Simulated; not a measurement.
Start from ZnCu in the CsCl type structure (space group Pm-3m, No. 221; relaxed with 0.1 eV smearing).

```
CELL_PARAMETERS angstrom
      2.90849     0.00000     0.00000
      0.00000     2.90849     0.00000
      0.00000     0.00000     2.90849
ATOMIC_POSITIONS crystal
  Zn 0.50000 0.50000 0.50000
  Cu 0.00000 0.00000 0.00000
```

Cartesian axes are those of the cell as printed.

Level of theory: plane-wave PAW DFT at the PBEsol level (unnamed code 420 eV), without spin-orbit coupling.

Before the change:

Shortest interatomic distance: 2.519 Å

It is then changed as follows: the cell is stretched by 0.50 % along z with no lateral relaxation; the atoms relax in the strained cell.

### Question
What happens to the stress?

### Answer
The stress (xx, yy, zz, yz, xz, xy; compression positive) comes out as (-0.7, -0.7, -0.7, 0.0, 0.0, 0.0) GPa.

### Question
Predict the new energy relative to the base.

### Answer
The energy hardly moves.

### Question
Predict the new shortest interatomic distance.

### Answer
The shortest interatomic distance grows by 0.004 Å to 2.523 Å.

Whether these cells are dynamically stable was not tested. All final runs are without spin polarisation.
